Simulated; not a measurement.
A 32-atom cell of Ta on the Cu site in fcc Cu, charge 0, off equilibrium (a step of a relaxation). Calculation: PBE, PAW (plane waves to 420 eV). 6×6×6 shifted k-points, no spin polarisation. The relaxation began from host sites. No random moves were made, so the site's symmetry is held.

```
32
Lattice="7.260 0.000 0.000 0.000 7.260 0.000 0.000 0.000 7.260" Properties=species:S:1:pos:R:3 pbc="T T T"
Ta     0.000     0.000     0.000
Cu     0.000     1.831     1.831
Cu     1.831     0.000     1.831
Cu     1.831     1.831     0.000
Cu     0.000     0.000     3.630
Cu     0.000     1.831     5.429
Cu     1.831     0.000     5.429
Cu     1.820     1.820     3.630
Cu     0.000     3.630     0.000
Cu     0.000     5.429     1.831
Cu     1.820     3.630     1.820
Cu     1.831     5.429     0.000
Cu     0.000     3.630     3.630
Cu     0.000     5.429     5.429
Cu     1.820     3.630     5.440
Cu     1.820     5.440     3.630
Cu     3.630     0.000     0.000
Cu     3.630     1.820     1.820
Cu     5.429     0.000     1.831
Cu     5.429     1.831     0.000
Cu     3.630     0.000     3.630
Cu     3.630     1.820     5.440
Cu     5.429     0.000     5.429
Cu     5.440     1.820     3.630
Cu     3.630     3.630     0.000
Cu     3.630     5.440     1.820
Cu     5.440     3.630     1.820
Cu     5.429     5.429     0.000
Cu     3.630     3.630     3.630
Cu     3.630     5.440     5.440
Cu     5.440     3.630     5.440
Cu     5.440     5.440     3.630
```

Question: Which atoms (counted from 1) feel the largest forces, and how much energy is released by the end of this relaxation?

Answer: 
| atom | Fx | Fy | Fz | size (eV/Å) |
|---|---|---|---|---|
| Cu2 | 0.00 | 0.17 | 0.17 | 0.24 |
| Cu3 | 0.17 | 0.00 | 0.17 | 0.24 |
| Cu4 | 0.17 | 0.17 | 0.00 | 0.24 |
| Cu6 | 0.00 | 0.17 | -0.17 | 0.24 |
| Cu7 | 0.17 | 0.00 | -0.17 | 0.24 |
| Cu14 | 0.00 | -0.17 | -0.17 | 0.24 |
| Cu12 | 0.17 | -0.17 | 0.00 | 0.24 |
| Cu10 | 0.00 | -0.17 | 0.17 | 0.24 |
| Cu28 | -0.17 | -0.17 | 0.00 | 0.24 |
| Cu23 | -0.17 | 0.00 | -0.17 | 0.24 |
| Cu19 | -0.17 | 0.00 | 0.17 | 0.24 |
| Cu20 | -0.17 | 0.17 | 0.00 | 0.24 |
Relaxation lowers the energy by 0.032 eV.
